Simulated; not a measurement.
A run: VN with a change (non-magnetic); plane-wave PAW DFT at the PBE level (420 eV), scalar-relativistic without spin-orbit coupling.

Input:

Input:
```yaml
crystal:
  lattice:
    - [0, 2.0584278062, 2.0584278062]
    - [2.0584278062, 0, 2.0584278062]
    - [2.0584278062, 2.0584278062, 0]
  atoms:
    - { symbol: N, position: [0, 0, 0] }
    - { symbol: V, position: [0.5, 0.5, 0.5] }
basis: { ecutwfc: 420, ecutrho_ratio: 4, xc_grid: 2, fft_grid_basis: typed }
kpoints: { mp_grid: { grid: [19, 19, 19] } }
hamiltonian:
  xc: pbe
  dispersion: none
  pseudopotentials: { kind: paw }
scf: { occupations: { method: fermi_dirac, width: 0.05 }, convergence: { dr2_threshold: 0.0000000002 } }
output: { forces: true, stress: true }
checkpoint: { write: state.ck, write_every: 1000 }
```

Output (explanatory and most iteration lines left out):

```
Pseudopotential: N, paw, valence charge 5
Pseudopotential: V, paw, valence charge 13
Crystal: 2 atoms, lattice volume = 17.444 Å³
Basis set: ecut = 420 eV, 331 PW (Γ), exchange–correlation on 40×40×40 points (8 copies of the dense FFT grid, shifted against one another)
Bands: 13, of which v1, the nominal top of the filled ones, is band 9 counted from 1 (8 counted from 0)
Symmetry: 48 space group operations
Space group: Fm-3m (ITA 225), of the structure as read, at distance tolerance 2.6e-5 Å
k-points: 220 of 6859
Functional: x = pbe(κ = 0.804, μ = 0.2195149727645171), c = pbe(β = 0.06672455060314922)
SCF iter   1: F=—  HF=-3298.358970 eV  |F-HF|=—  |Δ(HF+E_count)|=         —  Δρ=3.29e-3  dr2=3.59e-4  ethr=1.77e-3  ⟨swp⟩=4.4  Hψ=29269  notcnv=0
SCF iter   2: F=—  HF=-3298.359186 eV  |F-HF|=—  |Δ(HF+E_count)|=   2.16e-4  Δρ=1.86e-3  dr2=1.31e-4  ethr=1.99e-6  ⟨swp⟩=1.4  Hψ=5808  notcnv=0  defer=94
SCF 1 converged in 6 iterations: F = -3298.359359 eV  dr2 = 2.60e-11
SCF converged after 6 iterations
Free energy (F): -3298.359359 eV
Internal energy: -3298.344666 eV  (E = F + TS)
E sigma→0 (E₀):  -3298.352012 eV
Entropy (-TS):   -0.014693 eV (-7.346 meV/atom)
Fermi energy:    18.543484 eV
--- Forces (eV/Å), atoms counted from 1 ---
  atom   1  N     -0.00000000    -0.00000000    -0.00000000
  atom   2  V      0.00000000    -0.00000000     0.00000000
--- Stress (GPa, compression-positive) ---
       -0.009543       0.000000      -0.000000
       -0.000000      -0.009543       0.000000
       -0.000000       0.000000      -0.009543
  P = ⅓ Tr σ = -0.0095 GPa (-0.095 kbar)
```

Each relaxation kept the symmetry of its starting cell; stability was not tested.
